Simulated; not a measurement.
Start of a relaxation of Ag2ZnSn(S,Se)4 alloy cell Ag2SnZnS2Se2 (kesterite start), prepared with a machine-learned potential:

```
CELL_PARAMETERS angstrom
      5.99477    -0.00262    -0.00230
     -0.00262     5.99546    -0.00296
     -0.00434    -0.00558    11.33359
ATOMIC_POSITIONS crystal
  Ag 0.01098 0.98892 0.00977
  Ag 0.51043 0.49015 0.49049
  Ag 0.00837 0.50816 0.25868
  Ag 0.50909 0.01034 0.74027
  Zn 0.49225 0.99332 0.26030
  Zn 0.99171 0.49283 0.74059
  Sn 0.99076 0.00778 0.49193
  Sn 0.49091 0.50899 0.00914
  S  0.26945 0.75696 0.13817
  S  0.76913 0.25686 0.61926
  S  0.25312 0.22726 0.37281
  Se 0.75496 0.73266 0.87051
  Se 0.23233 0.74386 0.61777
  Se 0.73153 0.24339 0.13708
  Se 0.24121 0.26717 0.87082
  S  0.74378 0.77134 0.37241
```

These are PBE (plane waves to 420 eV, PAW) values and carry that method's errors. Scalar-relativistic, without spin–orbit coupling. Its k-point mesh 4×4×2, Fermi–Dirac width 0.01 eV.

Held fixed: nothing of the cell; free forces relaxed under 0.03 eV/Å.

### Question
What does it relax into, and how much energy is released?

### Answer
The energy falls by 0.038 eV, and the end has space group P1.

```
CELL_PARAMETERS angstrom
      5.97381     0.00097     0.00273
      0.00096     5.97562    -0.03195
      0.00517    -0.06036    11.35365
ATOMIC_POSITIONS crystal
  Ag 0.01096 0.98624 0.01143
  Ag 0.50967 0.49060 0.48875
  Ag 0.00966 0.51160 0.25888
  Ag 0.51082 0.01612 0.74052
  Zn 0.49093 0.99361 0.25618
  Zn 0.98912 0.49284 0.74409
  Sn 0.99571 0.00349 0.49520
  Sn 0.49440 0.50400 0.00467
  S  0.27323 0.75265 0.13568
  S  0.77116 0.25872 0.61993
  S  0.24975 0.22397 0.37069
  Se 0.75292 0.73800 0.87034
  Se 0.23279 0.74166 0.62417
  Se 0.73077 0.24533 0.13698
  Se 0.23598 0.26349 0.87138
  S  0.74211 0.77768 0.37111
```
